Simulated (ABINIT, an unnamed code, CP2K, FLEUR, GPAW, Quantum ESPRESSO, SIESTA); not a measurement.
# Code comparison for BeO (P1, 8 atoms in the cell)

Self-consistent single point, at a second geometry (atoms moved at random). First geometry:

```yaml
crystal:
  lattice:
    - [2.74366, 0.00000, 0.00000]
    - [-1.37183, 2.37608, 0.00000]
    - [0.00000, 0.00000, 8.98205]
  atoms:
    - { symbol: Be, position: [0.00000, 0.00000, 0.00000] }
    - { symbol: Be, position: [0.00000, 0.00000, 0.50000] }
    - { symbol: Be, position: [0.66667, 0.33333, 0.75018] }
    - { symbol: Be, position: [0.33333, 0.66667, 0.25018] }
    - { symbol: O, position: [0.00000, 0.00000, 0.81216] }
    - { symbol: O, position: [0.00000, 0.00000, 0.31216] }
    - { symbol: O, position: [0.66667, 0.33333, 0.56329] }
    - { symbol: O, position: [0.33333, 0.66667, 0.06329] }
```

Second geometry:
```
CELL_PARAMETERS angstrom
      2.74366     0.00000     0.00000
     -1.37183     2.37608     0.00000
      0.00000     0.00000     8.98205
ATOMIC_POSITIONS crystal
  Be 0.00017 0.00829 0.99600
  Be 0.01684 0.03424 0.49957
  Be 0.65819 0.31781 0.75505
  Be 0.32680 0.64327 0.24549
  O  0.00243 0.99459 0.81242
  O  0.97194 0.97682 0.32059
  O  0.67986 0.35747 0.56375
  O  0.34376 0.66750 0.05840
```

Shared settings, as the unnamed code writes them: kpoints.mp_grid.grid = 7 7 2; scf.occupations.method = gaussian; scf.occupations.width = 0.02 Ry. Potentials and cutoffs stand in the table.

```csv
code,model,ΔF from the first geometry (meV/atom),pressure (GPa),largest force (eV/Å),gap on the mesh (eV),cutoff
FLEUR,"PBE, all-electron FLAPW (FLEUR), scalar-relativistic valence",26.0,–,–,6.353,Kmax 4.1 1/bohr
GPAW,"PBE, GPAW PAW datasets PBE (gpaw-data 1.0.1)",25.9,–,2.312,–,900 eV
Quantum ESPRESSO,"PBE, PseudoDojo standard norm-conserving (PBE) pseudopotentials",25.6,-8.20,2.277,6.336,90 Ry
unnamed code,"PBE, PAW files",25.5,-8.41,2.260,6.294,default
CP2K,"PBE, GPW, DZVP-MOLOPT-PBE-GTH basis, GTH-PBE potentials (POTENTIAL_UZH)",26.7,-3.93,–,6.147,grid 650 Ry
SIESTA,"GGA PBE, numerical atomic orbitals DZP, PseudoDojo PBE standard norm-conserving potentials (rewritten from UPF to PSML)",22.7,-8.25,2.374,6.249,grid 400 Ry
ABINIT,"PBE, PAW (JTH v2.0 PBE PAW)",25.4,-8.87,2.250,6.292,24 Ha
```

Size of the force on each atom (eV/Å): Sizes of forces hide their directions.

```
code                Be1    Be2    Be3    Be4     O5     O6     O7     O8
----------------  -----  -----  -----  -----  -----  -----  -----  -----
GPAW              0.448  0.936  1.344  1.229  0.504  2.312  0.399  0.528
Quantum ESPRESSO  0.420  0.902  1.320  1.230  0.518  2.277  0.385  0.514
unnamed           0.418  0.892  1.314  1.219  0.514  2.260  0.383  0.512
SIESTA            0.514  0.983  1.429  1.269  0.561  2.374  0.468  0.417
ABINIT            0.414  0.887  1.308  1.216  0.511  2.250  0.378  0.509
```

A dash marks a value that a program does not give, or that is left out as unsure.

No gap is tabulated for GPAW: it is not read from that output, or partly filled or unconverged empty levels leave it unsure.

Gaps are read on the mesh.

The spread over the programs that give each value: ΔF from the first geometry within 4.0 meV/atom; pressure within 4.94 GPa; largest force within 0.124 eV/Å; gap on the mesh within 0.206 eV.

CP2K and SIESTA use small atom-centred bases, whose incompleteness enters pressures, forces and empty levels differently from a plane-wave cutoff. FLEUR treats all electrons, but the usual bases taken here (sphere radii, linearisation, local orbitals, empty states) were not tested for convergence, so the values are no reference for the others. The unnamed code's pressure is given at a fixed set of plane waves, as the other plane-wave codes print theirs; with its correction for the finite basis it is -7.92 GPa (the shift of 0.49 GPa shows how far the cutoff is from converged). The pressure of GPAW is left out: its cutoff lies under the one at which its stress was checked. In the pressure, CP2K (by 4.47) lies more than 1 GPa from the median of the plane-wave programs. In the gap, CP2K (by 0.147) lies more than 0.12 eV from the median of the plane-wave programs. In the force vectors, SIESTA (by 0.225) lies more than 0.08 eV/Å from the median of the plane-wave programs.

The starting cell was generated: these elements placed on a structure prototype, without a prior relaxation; it need not be a known phase or ordering of this composition. Its lattice was rescaled by a random factor within 2.5 % of one. For this run, on top of that: atoms moved at random.

Keys are those of the unnamed code.
